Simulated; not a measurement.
The CsCl type is the high-pressure form of MgO, computed here near zero pressure, where the stable form is rock salt.

**Evanescent states of MgO (Pm-3m, CsCl type, 2 atoms a cell, 9.1 Å³ an atom) along the normal of (111)**

Calculation: r2SCAN (plane waves, PAW).

No gap correction and no spin-orbit coupling; mid-gap is the computed energy nearest the middle.

Energies count from the valence-band top; κ is the least over a 12×12 mesh across the current.

```
E (eV)  κ (1/Å)  where
------  -------  -----
0.09      0.158  off Γ
0.26      0.272  off Γ
0.42      0.304      Γ
0.59      0.310      Γ
0.77      0.314      Γ
0.94      0.316      Γ
1.10      0.316      Γ
1.27      0.314      Γ
1.45      0.311      Γ
1.61      0.306      Γ
1.78      0.299      Γ
1.96      0.291      Γ
2.12      0.280      Γ
2.29      0.267      Γ
2.46      0.252      Γ
2.63      0.234      Γ
2.81      0.212      Γ
2.98      0.185      Γ
3.15      0.150      Γ
3.31      0.100      Γ
```

Q: How thick must the barrier be to attenuate the transmission by 10^8 when the electrodes' Fermi level lies at 0.26 eV, and what attenuation does that film give at 0.77 eV?

A: d = 8 ln 10 / (2 × 0.272) = 33.9 Å. At 0.77 eV it gives 8 × 0.314/0.272 = 9.2 decades.
